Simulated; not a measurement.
Start from ZrN in the rock salt structure (space group Fm-3m, No. 225; a = 4.586 Å; relaxed with 0.1 eV smearing). Axes: x, y, z lie along the cube axes.

Level of theory: r2SCAN, scalar-relativistic without spin-orbit coupling.

Modification: a pure shear with ε_xy = ε_yx = 0.0293, atoms relaxed at fixed cell.

Question: What happens to the stress?

Answer: The stress (xx, yy, zz, yz, xz, xy; compression positive) amounts to (0.4, 0.4, -0.2, 0.0, 0.0, -7.6) GPa.

Question: Estimate the effect on the energy relative to the base.

Answer: The energy increases by 17 meV/atom.

The cells carry an imposed strain or load. Whether these cells are dynamically stable was not tested. All final runs are without spin polarisation. An odd electron count without spin: ZrN.
